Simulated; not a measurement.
## AlAs with two functionals, tensor shear ε_yz = −0.72 %

Base system: AlAs in the zinc blende structure (space group F-43m, No. 216; a = 5.728 Å). Axes: x, y, z lie along the cube axes.

(Cell as relaxed with PBE.)

Levels (PAW, earlier PAW set): PBE (420 eV, no spin-orbit coupling); PBEsol (420 eV, without spin-orbit coupling).

Each level relaxes its own structure.

```json
[
 {"base": "volume per atom", "PBE": "23.49 Å³", "PBEsol": "22.84 Å³"},
 {"base": "lattice parameter a", "PBE": "5.728 Å", "PBEsol": "5.674 Å"},
 {"base": "band gap", "PBE": "1.50 eV", "PBEsol": "1.34 eV"}
]
```

Perturbation: a pure shear with ε_yz = ε_zy = -0.0072, atoms relaxed at fixed cell.

```json
[
 {"quantity": "shift of the gap caused by the change", "PBE": "-0.07 eV", "PBEsol": "-0.07 eV"},
 {"quantity": "stress (xx, yy, zz, yz, xz, xy; compression positive)", "PBE": "(0.00, 0.01, 0.01, 0.74, 0.00, 0.00) GPa", "PBEsol": "(0.00, 0.01, 0.01, 0.74, 0.00, 0.00) GPa"},
 {"quantity": "smallest direct gap", "PBE": "1.72 eV", "PBEsol": "1.84 eV"}
]
```

PBE's smallest direct gap lies 0.127 eV below PBEsol's; the two agree on the shift of the gap caused by the change and stress. Neither level is exact; PBEsol is the comparison here, not a measurement.

The cells carry an imposed strain or load. Semilocal Kohn–Sham gaps tend to fall short of experiment. Stability against distortions was not tested.
